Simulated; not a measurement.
Subject: the energy of configuration A over configuration B. The value is E(A) − E(B).

Cell A: a slab of WC (P-6m2) cut along (0001), 37 atoms, hexagonal cell of 8.77 Å (66.5 Å²), symmetry P3m1 within 0.02 Å, 5.1 Å thick under 17 Å of vacuum, in-plane vectors held at the crystal's; planes from bottom to top: W9 | C9 | W9 | C9 | W, its two faces unlike (dipole correction applied); added, foreign or displaced atoms, above the top plane: W bound to 3 C at 1.91 Å; spin state with PBE: run without spin, k-point mesh 3×3×1.
```yaml
crystal:
  lattice:
    - [8.76574, 0.00000, 0.00000]
    - [-4.38287, 7.59136, 0.00000]
    - [0.00000, 0.00000, 21.95344]
  atoms:
    - { symbol: W, position: [0.00027, 0.99973, 0.36898] }
    - { symbol: C, position: [0.11020, 0.22177, 0.42839] }
    - { symbol: W, position: [0.99968, 0.00032, 0.49971] }
    - { symbol: C, position: [0.11381, 0.22357, 0.55000] }
    - { symbol: W, position: [0.00027, 0.33388, 0.36898] }
    - { symbol: C, position: [0.11163, 0.55659, 0.42994] }
    - { symbol: W, position: [0.99968, 0.33269, 0.49971] }
    - { symbol: C, position: [0.11009, 0.55352, 0.54978] }
    - { symbol: W, position: [0.99980, 0.66657, 0.36980] }
    - { symbol: C, position: [0.11163, 0.88837, 0.42994] }
    - { symbol: W, position: [0.99660, 0.66497, 0.49958] }
    - { symbol: C, position: [0.11009, 0.88991, 0.54978] }
    - { symbol: W, position: [0.33343, 0.00020, 0.36980] }
    - { symbol: C, position: [0.44420, 0.22172, 0.43007] }
    - { symbol: W, position: [0.33503, 0.00340, 0.49958] }
    - { symbol: C, position: [0.44603, 0.22540, 0.55874] }
    - { symbol: W, position: [0.33323, 0.33328, 0.36917] }
    - { symbol: C, position: [0.44420, 0.55580, 0.43007] }
    - { symbol: W, position: [0.33026, 0.33180, 0.49730] }
    - { symbol: C, position: [0.44603, 0.55397, 0.55874] }
    - { symbol: W, position: [0.33343, 0.66657, 0.36980] }
    - { symbol: C, position: [0.44341, 0.88837, 0.42994] }
    - { symbol: W, position: [0.33503, 0.66497, 0.49958] }
    - { symbol: C, position: [0.44648, 0.88991, 0.54978] }
    - { symbol: W, position: [0.66612, 0.99973, 0.36898] }
    - { symbol: C, position: [0.77823, 0.22177, 0.42839] }
    - { symbol: W, position: [0.66731, 0.00032, 0.49971] }
    - { symbol: C, position: [0.77643, 0.22357, 0.55000] }
    - { symbol: W, position: [0.66672, 0.33328, 0.36917] }
    - { symbol: C, position: [0.77828, 0.55580, 0.43007] }
    - { symbol: W, position: [0.66820, 0.33180, 0.49730] }
    - { symbol: C, position: [0.77460, 0.55397, 0.55874] }
    - { symbol: W, position: [0.66672, 0.66677, 0.36917] }
    - { symbol: C, position: [0.77823, 0.88980, 0.42839] }
    - { symbol: W, position: [0.66820, 0.66974, 0.49730] }
    - { symbol: C, position: [0.77643, 0.88619, 0.55000] }
    - { symbol: W, position: [0.55556, 0.44444, 0.60177] }
```

Cell B: a slab of WC (P-6m2) cut along (0001), 37 atoms, hexagonal cell of 8.77 Å (66.5 Å²), symmetry P3m1 within 0.02 Å, 5.3 Å thick under 17 Å of vacuum, in-plane vectors held at the crystal's; planes from bottom to top: W9 | C9 | W9 | C9 | W, its two faces unlike (dipole correction applied); added, foreign or displaced atoms, above the top plane: W bound to 3 C at 1.94 Å; spin state with PBE: run without spin, k-point mesh 3×3×1.
```yaml
crystal:
  lattice:
    - [8.76574, 0.00000, 0.00000]
    - [-4.38287, 7.59136, 0.00000]
    - [0.00000, 0.00000, 21.95344]
  atoms:
    - { symbol: W, position: [0.99871, 0.99936, 0.36949] }
    - { symbol: C, position: [0.11163, 0.22248, 0.42838] }
    - { symbol: W, position: [0.00067, 0.00092, 0.49957] }
    - { symbol: C, position: [0.12534, 0.22934, 0.55704] }
    - { symbol: W, position: [0.99871, 0.33269, 0.36949] }
    - { symbol: C, position: [0.11085, 0.55581, 0.42946] }
    - { symbol: W, position: [0.00067, 0.33309, 0.49957] }
    - { symbol: C, position: [0.11230, 0.55437, 0.54929] }
    - { symbol: W, position: [0.00000, 0.66667, 0.36928] }
    - { symbol: C, position: [0.11085, 0.88838, 0.42946] }
    - { symbol: W, position: [0.00000, 0.66667, 0.49834] }
    - { symbol: C, position: [0.11230, 0.89127, 0.54929] }
    - { symbol: W, position: [0.33398, 0.99936, 0.36949] }
    - { symbol: C, position: [0.44418, 0.22248, 0.42838] }
    - { symbol: W, position: [0.33358, 0.00092, 0.49957] }
    - { symbol: C, position: [0.43733, 0.22934, 0.55704] }
    - { symbol: W, position: [0.33333, 0.33333, 0.36585] }
    - { symbol: C, position: [0.44418, 0.55503, 0.42838] }
    - { symbol: W, position: [0.33333, 0.33333, 0.49065] }
    - { symbol: C, position: [0.43733, 0.54133, 0.55704] }
    - { symbol: W, position: [0.33398, 0.66796, 0.36949] }
    - { symbol: C, position: [0.44302, 0.88818, 0.43027] }
    - { symbol: W, position: [0.33358, 0.66599, 0.49957] }
    - { symbol: C, position: [0.44153, 0.88743, 0.55093] }
    - { symbol: W, position: [0.66667, 0.00000, 0.37095] }
    - { symbol: C, position: [0.77849, 0.22365, 0.43027] }
    - { symbol: W, position: [0.66667, 0.00000, 0.50203] }
    - { symbol: C, position: [0.77923, 0.22514, 0.55093] }
    - { symbol: W, position: [0.66731, 0.33269, 0.36949] }
    - { symbol: C, position: [0.77829, 0.55581, 0.42946] }
    - { symbol: W, position: [0.66575, 0.33309, 0.49957] }
    - { symbol: C, position: [0.77540, 0.55437, 0.54929] }
    - { symbol: W, position: [0.66731, 0.66796, 0.36949] }
    - { symbol: C, position: [0.77849, 0.88818, 0.43027] }
    - { symbol: W, position: [0.66575, 0.66599, 0.49957] }
    - { symbol: C, position: [0.77923, 0.88743, 0.55093] }
    - { symbol: W, position: [0.33333, 0.33333, 0.60852] }
```

Computed with an electronic-structure code (plane waves, PAW), the program's default PAW set, cutoff 420 eV, 500 eV for r2SCAN. The structures are at rest with PBE, within the held lattices; other levels are single points on them. Neutral cells; Fermi-Dirac smearing of at most 0.05 eV in the solids, energies taken to zero width. The lattices are those relaxed with PBE, so at other levels the solids can be strained, which adds to the spread. Larger cells are relaxed from a start prepared with the learned potential CHGNet, on a coarser mesh till forces fall under 0.03 eV/Å, which some starts already meet. A dispersion term (D3(BJ), or D4 for r2SCAN) was computed beside these levels and is taken off wherever the name lacks it. Nuclei at rest; no vibrational terms. No structure search was made; lower ones may exist. The runs are scalar-relativistic, without spin-orbit coupling. Values are for these cell sizes. Cell A has symmetry P3m1 within 0.02 Å and got no random move, so less symmetric positions, which may lie lower, weren't tried. Cell B has symmetry P3m1 within 0.02 Å and got no random move, so less symmetric positions, which may lie lower, weren't tried.

**Question.** Estimate the value that PBE returns for this input.

**Answer.** -1.84 eV for A less B, so A lies lower.

**Question.** How does the value move with the functional?

**Answer.** 
| Level | value (eV) | less PBE |
|---|---|---|
| r2SCAN | -1.93 | -0.09 |

The levels shown span 0.09 eV, from r2SCAN (-1.93) to PBE (-1.84).

The program is a quantum-chemistry and plane-wave code.
